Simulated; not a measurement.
Adsorption energy and surface dipole of Br on the 1x1 (100) surface of rock-salt TiC (cut with top plane C + Ti), one in a 2x2 cell, started at the site 'top C', worked from the runs' numbers; total energies count from the potentials' own zero.

Host crystal: rock-salt TiC, a metal or without a clear band gap (PBE).

Computed with PBE (plane waves to 420 eV, PAW).

Set-up: 33 atoms, 6.6 Å thick at the start under the adsorbate (thin: gaps and levels are the slab's own); mesh 5x5x1; 0.1 eV smearing; dipole correction on; 16 atoms held, the rest relaxed; start symmetry kept, larger cells not searched; no spin, no spin-orbit, no U, no dispersion correction. At the end it is bonded to C + 4 Ti. In PBE this state lies 0.08 eV over the lowest of the starts that converged ('hollow C-C-Ti-Ti').

```
quantity                                                            value
----------------------------------------------------------  -------------
slab with the adsorbate                                     -46812.137 eV
clean slab, same cell and mesh                              -44028.594 eV
reference, ½ Br2(g)                                          -2783.051 eV
area of the cell                                                 37.55 Å²
change of the step from the bottom to the top vacuum level      -0.245 eV
```

**Question.** What is the adsorption energy against this reference?

**Answer.** E(slab + adsorbate) − E(slab) − E(reference) = -0.49 eV, so in this state the adsorbate is more stable than in the reference, at a coverage of 2.66 a nm².

**Question.** What dipole does adsorption add to the slab along the outward normal (Helmholtz relation, ε₀ = 0.005526 e/(V·Å))?

**Answer.** p = −ε₀·A·ΔV = 0.051 e·Å = 0.24 D; its positive end points to the vacuum, which lowers the vacuum level.
